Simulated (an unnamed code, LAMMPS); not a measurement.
Liquid Al, 864 atoms, one frame of classical dynamics at 1300 K, cell scaled from the potential's lattice parameter to the PBE one and held. Cell 25.21 × 25.21 × 25.21 Å, Al864, 864 atoms. Prepared with LAMMPS with Mendelev's EAM (Al_mm.eam.fs): 30 ps at 1300 K at fixed volume, last frame. The 60 atoms nearest one atom, with forces from PBE, support functions at accuracy medium on the grid of 420 eV run with the unnamed code on the whole cell:

```csv
x (Å),y,z,Fx (eV/Å),Fy,Fz
0.000,0.000,0.000,0.68,1.75,-0.45
-0.679,-2.329,-0.574,-0.30,-1.36,0.05
-0.124,-1.390,2.094,-0.84,-0.09,0.82
-2.330,-0.012,1.423,0.14,0.11,-0.12
2.527,-0.431,-1.221,-0.72,0.64,0.82
-2.519,-0.289,-1.356,-0.11,-0.01,0.72
-0.062,-0.942,-2.726,0.41,-0.23,0.16
1.269,1.967,-1.724,0.88,0.68,0.63
1.367,2.591,0.751,-0.11,0.02,1.03
2.162,-1.932,1.291,0.92,0.08,-1.10
-0.975,1.589,-2.621,-1.46,0.29,-0.56
-1.488,2.770,1.636,0.08,0.61,-0.24
-0.746,3.718,-0.789,0.07,0.17,-0.01
1.352,1.449,3.388,-1.55,0.29,-0.44
-0.998,1.269,3.598,-1.47,-0.91,0.88
3.638,0.955,1.240,-0.06,-1.09,-1.20
-3.413,2.103,-0.061,0.02,-0.03,0.09
2.540,-2.919,-1.150,1.15,1.03,0.26
-3.604,-2.393,0.221,1.41,0.34,-1.20
1.554,0.925,-3.991,-2.15,-1.53,-0.40
2.629,-0.867,3.468,-0.04,0.06,0.95
-0.720,-4.629,0.889,0.37,0.45,-0.40
3.901,2.673,-0.786,-1.91,0.54,-0.93
-2.802,-3.217,-2.189,-0.38,0.17,-0.64
2.575,-1.473,-3.837,-1.25,-0.05,-0.17
0.930,-3.640,3.213,1.03,0.51,-0.36
-3.156,-0.179,-3.814,-0.19,-0.05,-0.92
-0.533,-1.573,4.691,-0.96,-1.63,-0.84
1.098,-4.609,-1.804,-1.18,-0.75,-0.29
2.167,-4.538,0.720,0.00,0.06,-0.03
-4.978,-0.685,1.009,-1.37,1.57,0.50
4.620,0.220,-2.335,-0.03,0.54,-0.18
-3.672,-1.777,3.221,0.52,-0.50,0.35
-0.185,-3.554,-3.866,0.98,0.68,1.06
1.942,4.842,-0.644,0.90,-2.25,-0.08
-4.033,0.913,3.310,-0.27,-1.03,-0.78
-1.791,-3.892,3.145,0.92,1.62,1.69
3.578,1.648,3.582,3.81,0.23,1.67
-0.837,-1.193,-5.250,1.83,0.97,-0.08
-2.863,3.948,-2.462,-0.09,-0.15,0.25
5.020,-2.159,0.378,-0.16,0.01,0.00
3.127,2.553,-3.738,-1.96,0.45,-0.09
-5.128,-1.355,-1.805,1.20,1.20,-0.25
-4.944,1.717,-2.218,0.44,0.02,-0.24
-0.726,2.075,-5.259,-0.01,0.86,1.00
-3.421,-4.313,1.563,-1.66,0.54,0.70
0.753,5.450,1.624,-0.57,-0.07,0.52
2.667,4.001,3.248,-1.35,0.13,0.59
-0.238,4.522,-3.637,-0.09,-0.04,-0.06
-1.584,-5.491,-1.563,1.18,1.14,1.42
4.371,-2.782,-2.920,-1.13,-0.46,0.22
0.515,0.156,5.926,1.68,-0.29,0.03
4.402,3.712,1.596,1.40,-3.03,-0.13
3.897,-3.238,3.383,-1.45,0.13,-0.32
-3.062,2.775,4.566,1.42,0.02,0.84
-2.332,-2.972,-4.936,-2.07,-1.07,-0.40
-1.307,4.857,3.682,-1.70,-0.29,-1.09
-3.862,4.228,2.548,0.31,-0.66,-2.07
-2.378,0.127,5.805,-0.21,0.06,-0.02
-2.171,6.019,-0.101,0.17,-0.36,-0.38
```
